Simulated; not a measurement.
Response to strain in Lu

The reference is Lu in the hcp (Mg type) structure (space group P6_3/mmc, No. 194; a = 3.4432 Å, c = 5.3669 Å; relaxed with 0.1 eV smearing). Axes: x lies along a and z along c of the hexagonal cell.

Strains are applied to the cell and any free atomic positions relax; under biaxial strain the out-of-plane vector relaxes too.

Level of theory: PBEsol, no SOC.

Notes on the quantities. in-plane stress: mean in-plane stress (compression positive).

| change | volume per atom | in-plane stress |
|---|---|---|
| base | 27.55 Å³ | – |
| biaxial strain −3.00 %, plane normal [001], relaxed out of plane | 26.34 Å³ | +3.6 GPa |
| biaxial strain −2.50 %, plane normal [001], relaxed out of plane | 26.53 Å³ | +3.0 GPa |
| biaxial strain −2.00 %, plane normal [001], relaxed out of plane | 26.73 Å³ | +2.4 GPa |
| biaxial strain −0.50 %, plane normal [001], relaxed out of plane | 27.34 Å³ | +0.6 GPa |
| biaxial strain +0.50 %, plane normal [001], relaxed out of plane | (withheld) | (withheld) |
| biaxial strain +1.00 %, plane normal [001], relaxed out of plane | 27.98 Å³ | -1.1 GPa |
| biaxial strain +1.50 %, plane normal [001], relaxed out of plane | 28.19 Å³ | -1.7 GPa |
| biaxial strain +2.00 %, plane normal [001], relaxed out of plane | 28.41 Å³ | -2.2 GPa |
| biaxial strain +2.50 %, plane normal [001], relaxed out of plane | 28.63 Å³ | -2.7 GPa |

Problem. What belongs in the blanks?

Solution. 
- biaxial strain +0.50 %, plane normal [001], relaxed out of plane, volume per atom: 27.76 Å³
- biaxial strain +0.50 %, plane normal [001], relaxed out of plane, in-plane stress: -0.6 GPa

No phonon test of stability was made.
